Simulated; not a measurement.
Results of HSE06 (PAW) for antifluorite Li2S.

Numerical settings: plane-wave cutoff 460 eV, 8×8×8 k mesh, Fermi–Dirac smearing 0.01 eV, scalar-relativistic PAW data made under PBE.

Cell (relaxed at this level):

Li$_{2}$S has the cubic space group Fm-3m (No. 225), the anti-fluorite structure, Pearson symbol cF12. Cell: a = b = c = 5.673 Å, α = β = γ = 90.00°. Li on 8c has 4 S at 2.456 Å (tetrahedral). S on 4a is surrounded by 8 Li at 2.456 Å (cubic). (Neighbours: up to the widest gap in distance over summed covalent radii, below 1.35, at either atom; cation-cation and far metal-metal contacts left out.)
(The calculation used a cell of 3 atoms; values per cell refer to that cell.)

**Question.** Give the computed bulk modulus B0, band gap, smallest direct gap on the k points sampled and pressure derivative B′ of the bulk modulus.

**Answer.** 
* **bulk modulus B0**: 43.0 GPa
* **band gap**: 4.33 eV (on the SCF k mesh) (indirect)
* **smallest direct gap on the k points sampled**: 5.39 eV
* **pressure derivative B′ of the bulk modulus**: 3.9

Cost on a shared machine: around 8 core-minutes (rough).
